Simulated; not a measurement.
The reference is HgS in the zinc blende structure (space group F-43m, No. 216).

```xyz
2
Lattice="0.0000 2.9958 2.9958 2.9958 0.0000 2.9958 2.9958 2.9958 0.0000" Properties=species:S:1:pos:R:3 pbc="T T T"
Hg     0.0000     0.0000     0.0000
S      1.4979     1.4979     1.4979
```

Cartesian axes are those of the cell as printed.

All numbers come from plane-wave PAW DFT at the PBE level (unnamed code 420 eV), no spin-orbit coupling.

Strains are applied to the cell and any free atomic positions relax; under biaxial strain the out-of-plane vector relaxes too.

One change was made to it. Results:

The pressure (mean of the normal stresses, compression positive) goes from zero to -0.7 GPa; the energy goes up by 2.3 meV/atom; the volume per atom rises by 0.40 Å³ to 27.29 Å³.

What was done to the base?
(A) biaxial strain +1.25 %, plane normal [111], relaxed out of plane
(B) biaxial strain −0.83 %, plane normal [111], relaxed out of plane
(C) biaxial strain −1.67 %, plane normal [111], relaxed out of plane
(D) biaxial strain +0.42 %, plane normal [111], relaxed out of plane

A, biaxial strain +1.25 %, plane normal [111], relaxed out of plane. For comparison, the energy relative to the base in the other runs: biaxial strain +0.42 %, plane normal [111], relaxed out of plane gives +0.3 meV/atom; biaxial strain −1.67 %, plane normal [111], relaxed out of plane gives +4.1 meV/atom; biaxial strain −0.83 %, plane normal [111], relaxed out of plane gives +1.0 meV/atom.

A case with no gap was solved on a k-mesh chosen for an insulator, which is coarse for it. Stability against distortions was not tested. The final runs are not spin-polarised. Gaps under 0.05 eV, about the width of the smearing, are given as zero.
